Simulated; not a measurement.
Base system: PtSe₂ in the CdI2 type structure (space group P-3m1, No. 164; layered; relaxed with 0.1 eV smearing).

PtSe$_{2}$ is taken in the trigonal space group P-3m1 (No. 164), the CdI2 type structure, Pearson symbol hP3. Conventional cell: a = b = 3.739 Å, c = 4.635 Å, α = β = 90.00°, γ = 120.00°. Pt on 1a has 6 Se at 2.500 Å (octahedral). Se on 2d is surrounded by 3 Pt at 2.500 Å (trigonal pyramidal). (Neighbours: up to the widest gap in distance over summed covalent radii, below 1.35, at either atom; cation-cation and far metal-metal contacts left out.)

Computed with Kohn–Sham DFT with the PBEsol-D3(BJ) functional, run with PAW and 420 eV plane waves, without spin-orbit coupling.

Strains are applied to the cell and any free atomic positions relax.

One change was made to it. Results:

```csv
quantity,base,after
energy relative to the base (free energy F),0 meV/atom,+23 meV/atom
largest internal atomic displacement,–,0.044 Å
"pressure (mean of the normal stresses, compression positive)",0.0 GPa,7.2 GPa
band gap,zero,zero
```

**Question.** Which of these changes matches the shifts?
A) isotropic strain +1.00 %
B) isotropic strain −2.00 %
C) isotropic strain −3.00 %
D) isotropic strain +2.50 %

**Answer.** B, isotropic strain −2.00 %. For comparison, the energy relative to the base in the other runs: isotropic strain +2.50 % gives +30 meV/atom; isotropic strain +1.00 % gives +5.1 meV/atom; isotropic strain −3.00 % gives +54 meV/atom.

Whether these cells are dynamically stable was not tested. The final runs are not spin-polarised.
